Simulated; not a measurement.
Consider CdO in the rock salt structure (space group Fm-3m, No. 225; a = 4.768 Å).

It is then changed as follows: every lattice vector is stretched by 1.55 %; the atoms relax in the strained cell.

Levels (PAW): PBE (420 eV, no spin-orbit coupling); r2SCAN (500 eV, scalar-relativistic without spin-orbit coupling).

The geometry is relaxed with PBE.

```
Property        Result
------------  --------
PBE pressure  -5.2 GPa
```

With r2SCAN at the same geometry, the pressure drops by 5.1 GPa (-5.2 GPa → -10.3 GPa).

Single points use the geometry relaxed with PBE. Their cutoffs differ, which shifts pressures a little. The mesh was chosen for an insulator and is coarse for the gapless case. Stability against distortions was not tested. All final runs are without spin polarisation.
